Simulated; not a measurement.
(GaSb)7/(MgTe)7 zinc blende (110) superlattice on GaSb (MgTe held in this type, which need not be the stable form) (the substrate's cell is 0.3 % off cubic on its mesh, so the two in-plane strains differ), space group Pmm2.

The geometry comes from a PBE relaxation.

```
CELL_PARAMETERS angstrom
      4.39963     0.00000     0.00000
      0.00000     6.20109     0.00000
      0.00000     0.00000    32.28935
ATOMIC_POSITIONS crystal
  Ga 0.00000 0.99647 0.00551
  Sb 0.50000 0.23823 0.00102
  Ga 0.50000 0.47534 0.06999
  Sb 0.00000 0.72480 0.07014
  Ga 0.00000 0.97866 0.13794
  Sb 0.50000 0.22823 0.13822
  Ga 0.50000 0.47850 0.20612
  Sb 0.00000 0.72819 0.20612
  Ga 0.00000 0.97866 0.27430
  Sb 0.50000 0.22823 0.27402
  Ga 0.50000 0.47534 0.34224
  Sb 0.00000 0.72480 0.34210
  Ga 0.00000 0.99647 0.40672
  Sb 0.50000 0.23823 0.41122
  Mg 0.50000 0.50175 0.48212
  Te 0.00000 0.77603 0.48097
  Mg 0.00000 0.01041 0.55609
  Te 0.50000 0.27994 0.55759
  Mg 0.50000 0.51126 0.63190
  Te 0.00000 0.78103 0.63113
  Mg 0.00000 0.00961 0.70612
  Te 0.50000 0.27939 0.70612
  Mg 0.50000 0.51126 0.78034
  Te 0.00000 0.78103 0.78110
  Mg 0.00000 0.01041 0.85615
  Te 0.50000 0.27994 0.85464
  Mg 0.50000 0.50175 0.93011
  Te 0.00000 0.77603 0.93126
```

The numbers are results of HSE06 with spin-orbit coupling (plane waves to 420 eV, PAW), not measurements.  Its k-point mesh 4×3×1, Fermi–Dirac width 0.01 eV. HSE06 ran on meshes of its own (4×3×1); its edges and gaps are taken over the mesh and over extra points off it, mostly where PBE has its edges.

List the levels next to the gap at (0.000, 0.000, 0.500) of this cell's own (folded) zone, from the top of the valence band (the table ends after a fixed count of bands, which can cut a degenerate set).


```tsv
band	E − E_v (eV)
v8	-0.702
v7	-0.702
v6	-0.350
v5	-0.350
v4	-0.270
v3	-0.270
v2	0.000
v1	0.000
c1	0.888
c2	0.888
c3	1.522
c4	1.522
c5	1.580
c6	1.580
c7	1.762
c8	1.762
```
